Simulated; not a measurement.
A 108-atom cell of B on the Zr site in ZrB2 (P6/mmm), charge 0, off equilibrium (a step of a relaxation). Computed with PBE, PAW (plane waves to 420 eV). 4×3×4 shifted k-points, no spin polarisation. The relaxation began from host sites. No random moves were made, so the site's symmetry is held.

```
108
Lattice="9.514 0.000 0.000 0.000 10.986 0.000 0.000 0.000 10.623" Properties=species:S:1:pos:R:3 pbc="T T T"
B      0.000     0.000     0.000
Zr     1.528     2.638     0.000
B      0.000     1.812     1.815
B      0.000     3.644     1.771
B      1.571     0.906     1.814
B      1.581     4.572     1.755
Zr     0.000     0.000     3.573
Zr     1.587     2.749     3.549
B      0.000     1.834     5.312
B      0.000     3.666     5.312
B      1.588     0.917     5.312
B      1.588     4.579     5.312
Zr     0.000     0.000     7.051
Zr     1.587     2.749     7.074
B      0.000     1.812     8.808
B      0.000     3.644     8.852
B      1.571     0.906     8.810
B      1.581     4.572     8.868
Zr     0.000     5.493     0.000
Zr     1.528     8.348     0.000
B      0.000     7.343     1.771
B      0.000     9.174     1.815
B      1.581     6.414     1.755
B      1.571    10.081     1.814
Zr     0.000     5.493     3.538
Zr     1.587     8.238     3.549
B      0.000     7.320     5.312
B      0.000     9.152     5.312
B      1.588     6.408     5.312
B      1.588    10.069     5.312
Zr     0.000     5.493     7.086
Zr     1.587     8.238     7.074
B      0.000     7.343     8.852
B      0.000     9.174     8.808
B      1.581     6.414     8.868
B      1.571    10.081     8.810
Zr     3.049     0.000     0.000
Zr     4.757     2.732     0.000
B      3.160     1.818     1.771
B      3.166     3.651     1.758
B      4.757     0.913     1.748
B      4.757     4.573     1.765
Zr     3.182     0.000     3.544
Zr     4.757     2.752     3.535
B      3.173     1.833     5.312
B      3.174     3.663     5.312
B      4.757     0.915     5.312
B      4.757     4.580     5.312
Zr     3.182     0.000     7.079
Zr     4.757     2.752     7.088
B      3.160     1.818     8.852
B      3.166     3.651     8.866
B      4.757     0.913     8.876
B      4.757     4.573     8.858
Zr     3.182     5.493     0.000
Zr     4.757     8.254     0.000
B      3.166     7.335     1.758
B      3.160     9.168     1.771
B      4.757     6.414     1.765
B      4.757    10.074     1.748
Zr     3.168     5.493     3.528
Zr     4.757     8.235     3.535
B      3.174     7.323     5.312
B      3.173     9.154     5.312
B      4.757     6.407     5.312
B      4.757    10.071     5.312
Zr     3.168     5.493     7.095
Zr     4.757     8.235     7.088
B      3.166     7.335     8.866
B      3.160     9.168     8.852
B      4.757     6.414     8.858
B      4.757    10.074     8.876
Zr     6.465     0.000     0.000
Zr     7.987     2.638     0.000
B      6.355     1.818     1.771
B      6.349     3.651     1.758
B      7.944     0.906     1.814
B      7.934     4.572     1.755
Zr     6.332     0.000     3.544
Zr     7.928     2.749     3.549
B      6.341     1.833     5.312
B      6.341     3.663     5.312
B      7.927     0.917     5.312
B      7.926     4.579     5.312
Zr     6.332     0.000     7.079
Zr     7.928     2.749     7.074
B      6.355     1.818     8.852
B      6.349     3.651     8.866
B      7.944     0.906     8.810
B      7.934     4.572     8.868
Zr     6.332     5.493     0.000
Zr     7.987     8.348     0.000
B      6.349     7.335     1.758
B      6.355     9.168     1.771
B      7.934     6.414     1.755
B      7.944    10.081     1.814
Zr     6.346     5.493     3.528
Zr     7.928     8.238     3.549
B      6.341     7.323     5.312
B      6.341     9.154     5.312
B      7.926     6.408     5.312
B      7.927    10.069     5.312
Zr     6.346     5.493     7.095
Zr     7.928     8.238     7.074
B      6.349     7.335     8.866
B      6.355     9.168     8.852
B      7.934     6.414     8.868
B      7.944    10.081     8.810
```

Question: Which atoms (counted from 1) feel the largest forces, and how much energy is released by the end of this relaxation?

Answer: 
```
atom     Fx     Fy    Fz  size (eV/Å)
----  -----  -----  ----  -----------
Zr37   1.00   0.00  0.00         1.00
Zr73  -1.00   0.00  0.00         1.00
Zr20   0.40  -0.76  0.00         0.86
Zr2    0.40   0.76  0.00         0.86
Zr74  -0.40   0.76  0.00         0.86
Zr92  -0.40  -0.76  0.00         0.86
```
Relaxation lowers the energy by 0.19 eV.
